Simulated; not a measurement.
```xyz
16
Lattice="4.6038 0.0000 0.0000 -2.3019 3.9870 0.0000 0.0000 0.0000 30.0485" Properties=species:S:1:pos:R:3 pbc="T T T"
Mg     0.0000     0.0000     0.0033
Te     0.0000     0.0000     2.8224
Mg     0.0000     5.3160     3.7522
Te     0.0000     5.3160     6.5720
Mg     0.0000     2.6580     7.5096
Te     0.0000     2.6580    10.3291
Mg     0.0000     0.0000    11.2664
Te     0.0000     0.0000    14.0858
Mg     0.0000     5.3160    15.0275
Te     0.0000     5.3160    17.8466
Mg     0.0000     0.0000    18.7765
Te     0.0000     0.0000    21.5963
Mg     0.0000     2.6580    22.5339
Te     0.0000     2.6580    25.3534
Mg     0.0000     5.3160    26.2906
Te     0.0000     5.3160    29.1101
```

Method: PBE (plane waves to 420 eV, PAW). Spin–orbit coupling is left out; with elements this heavy it can move edges by tenths of an eV. Its k-point mesh 9×9×2, Fermi–Dirac width 0.01 eV.

### Question
Which polytype is this, and how does it compare with the cubic form?

### Answer
MgTe 8H (hccchccc), stacking ACBACABC, hexagonality 25 %, space group P6_3mc (a stacking that need not occur in nature); -0.3 meV/atom against 3C, layer spacing over a = 0.8159 (ideal 0.8165).
